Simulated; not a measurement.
**Short convergence ladders for the (001) slab of TaSe2 (cut from a parent of space group no. 166; 9 atoms in the cell)**

```yaml
crystal:
  lattice:
    - [3.51933, 0.00000, 0.00000]
    - [-1.75966, 3.04783, 0.00000]
    - [0.00000, 0.00000, 30.59880]
  atoms:
    - { symbol: Ta, position: [0.00000, 0.00000, 0.71784] }
    - { symbol: Se, position: [0.33333, 0.66667, 0.66444] }
    - { symbol: Se, position: [0.00000, 0.00000, 0.55339] }
    - { symbol: Ta, position: [0.66667, 0.33333, 0.28216] }
    - { symbol: Se, position: [0.00000, 0.00000, 0.22877] }
    - { symbol: Se, position: [0.66667, 0.33333, 0.77123] }
    - { symbol: Ta, position: [0.33333, 0.66667, 0.50000] }
    - { symbol: Se, position: [0.66667, 0.33333, 0.44661] }
    - { symbol: Se, position: [0.33333, 0.66667, 0.33556] }
```

Base method: PBEsol, default PAW files made with PBE (plane waves).

Base settings: basis.ecutwfc = 420 eV; kpoints.mp_grid.grid = 5 5 1; hamiltonian.xc = pbesol; hamiltonian.pseudopotentials = {kind: paw} (the program's default PAW files); scf.occupations.method = fermi_dirac; scf.occupations.width = 0.1 eV.

The count of work is k-points × plane waves × bands × iterations; it is no time. Core times come from one kind of shared machine, to one figure; runs under 30 s give none.

**The vacuum**

The mesh stays at the base's, so the ladder's end is converged at best in this setting alone.

Only quantities that move along the ladder and can be compared are tabulated.

```tsv
vacuum between outermost atoms (Å)	free energy less the last step's (meV/atom)	largest difference of a force vector from the last step's (eV/Å)	count of work / last
3.0	-4.58	0.047	0.36
4.0	-2.45	0.039	0.38
5.0	-0.53	0.009	0.46
6.0	-0.15	0.003	0.49
7.0	-0.04	0.001	0.43
8.0	-0.01	0.001	0.53
10.0	0.00	0.001	0.57
12.0	0.00	0.001	0.61
14.0	0.00	0.001	0.66
17.0	0.00	0.001	0.72
20.0	0.00	0.001	0.79
25.0	0.00	0.001	0.90
30.0	0.00	0.000	1.0
```

Smallest vacuum between outermost atoms (Å) that holds the free energy within 2 meV/atom of the last step, with all finer ones: 5.0; the step before is off by 2.4 meV/atom.

Smallest vacuum between outermost atoms (Å) that holds the forces within 0.02 eV/Å of the last step, with all finer ones: 5.0; the step before is off by 0.039 eV/Å.

**The k-point mesh**

Only quantities that move along the ladder and can be compared are tabulated.

```tsv
kpoints.mp_grid.grid	free energy less the last step's (meV/atom)	largest difference of a force vector from the last step's (eV/Å)	count of work / last	core time / last (rough)
2 2 1	403.79	0.561	0.037	–
3 3 1	16.24	0.160	0.050	–
4 4 1	-7.06	0.025	0.058	–
5 5 1	1.40	0.074	0.073	–
6 6 1	9.32	0.045	0.10	–
7 7 1	8.93	0.005	0.12	–
8 8 1	5.90	0.018	0.15	–
9 9 1	2.76	0.014	0.17	–
11 11 1	-0.23	0.005	0.20	–
13 13 1	0.11	0.004	0.31	0.3
15 15 1	0.27	0.001	0.39	0.3
17 17 1	0.07	0.001	0.48	0.4
20 20 1	0.00	0.000	0.55	0.5
24 24 1	0.01	0.000	0.89	0.9
28 28 1	0.00	0.000	1.0	1
```

Coarsest kpoints.mp_grid.grid that holds the free energy within 2 meV/atom of the last step, with all finer ones: 11 11 1, at 0.20 of the last step's count of work; the step before is off by 2.8 meV/atom.

Coarsest kpoints.mp_grid.grid that holds the forces within 0.02 eV/Å of the last step, with all finer ones: 7 7 1, at 0.12 of the last step's count of work; the step before is off by 0.045 eV/Å.

Two neighbours can agree and both be off: 6 6 1 and 7 7 1 differ by 0.39 meV/atom in the free energy, yet lie about 8.9 meV/atom from the last step.

**The plane-wave cutoff**

The mesh stays at the base's, so the ladder's end is converged at best in this setting alone.

Only quantities that move along the ladder and can be compared are tabulated.

```tsv
basis.ecutwfc	free energy less the last step's (meV/atom)	largest difference of a force vector from the last step's (eV/Å)	count of work / last
210 eV	1635.73	0.076	0.14
250 eV	302.84	0.026	0.19
295 eV	31.13	0.007	0.20
355 eV	2.66	0.002	0.28
420 eV	0.86	0.001	0.35
505 eV	0.32	0.000	0.47
630 eV	0.08	0.000	0.65
840 eV	0.00	0.000	1.0
```

Coarsest basis.ecutwfc that holds the free energy within 0.5 meV/atom of the last step, with all finer ones: 505 eV; the step before is off by 0.86 meV/atom.

Coarsest basis.ecutwfc that holds the forces within 0.01 eV/Å of the last step, with all finer ones: 295 eV, at 0.20 of the last step's count of work; the step before is off by 0.026 eV/Å.

On the base run: the starting cell comes from a database of computed structures (which also holds hypothetical and non-ambient phases and stackings), without a prior relaxation at this level. The slab is cut from that crystal, and its faces are unrelaxed. Its lattice was rescaled by up to half a per cent. Spin polarisation is off; with an odd number of electrons in the cell that forces a metal, and a magnetic state may lie lower. Without a gap this mesh is coarse (it stands for a supercell whose shortest in-plane vector is 18 Å).

Keys are those of the program.
